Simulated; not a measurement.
Migration barriers of vacancies in oxides: PBE bands (plane waves to 420 eV, PAW, climbing-image NEB) beside the CHGNet universal potential on its own band (it has no charge state). Forward barriers of single hops from the lowest site run, static nuclei, no finite-size correction. The rows are a random draw from the bands that converged and passed our checks of state and shape. Saddle orders were checked for a part of the study's bands only and are not shown. Vacancies start on their lattice site; split forms were not set up. Charge states are imposed.

```csv
Defect,Route,"Hop (Å), direction in the unit cell","End over start, densest mesh run (eV)",Cell and PBE mesh,CHGNet k-points,PBE (eV)
"O vacancy in spinel ZnGa2O4, charge +2",a nearby O jumps into the vacancy,"2.90 along (-0.24, 0.02, 0.24)",0.00,"56 sites, Γ",none,1.13
"O vacancy in spinel ZnGa2O4, charge +2",a nearby O jumps into the vacancy,"3.30 along (-0.28, 0.00, -0.28)",0.00,"56 sites, Γ",none,2.55
"O vacancy in rutile SnO2, charge +2",a nearby O jumps into the vacancy,"3.19 along (0.00, 0.00, -0.99)",0.00,"72 sites, one k-point at (0.250, 0.250, 0.250)",none,2.28
"O vacancy in bixbyite In2O3, charge +2",a nearby O jumps into the vacancy,"2.64 along (0.17, 0.00, -0.19)",0.00,"80 sites, one k-point at (0.250, 0.250, 0.250)",none,0.55
"O vacancy in alpha Ga2O3, charge +2",a nearby O jumps into the vacancy,"2.64 along (0.07, 0.33, -0.16)",0.00,"120 sites, Γ",none,1.35
"O vacancy in rutile TiO2, charge +2",a nearby O jumps into the vacancy,"2.86 along (0.00, 0.00, -0.97)",0.00,"72 sites, one k-point at (0.250, 0.250, 0.250)",none,2.20
"O vacancy in alpha Ga2O3, charge +2",a nearby O jumps into the vacancy,"3.05 along (-0.30, -0.69, 0.00)",0.00,"120 sites, Γ",none,1.95
"Sr vacancy in orthorhombic SrSnO3, charge -2",a nearby Sr jumps into the vacancy,"4.07 along (-0.49, 0.00, 0.51)",0.00,"80 sites, one k-point at (0.250, 0.250, 0.250)",none,3.11
```

### Question
What does CHGNet give for each row, and how does it differ from PBE over these rows?

### Answer
In the order of the rows: 0.85, 1.75, 1.54, 0.60, 1.29, 1.52, 1.59, 2.72 eV. Against PBE it lies higher in 0 of 8 rows and lower in 6 (differences over 0.07 eV). The mean difference is -0.41 eV (median -0.37) and the mean size 0.42 eV; the largest, -0.80 eV, is in row 2.
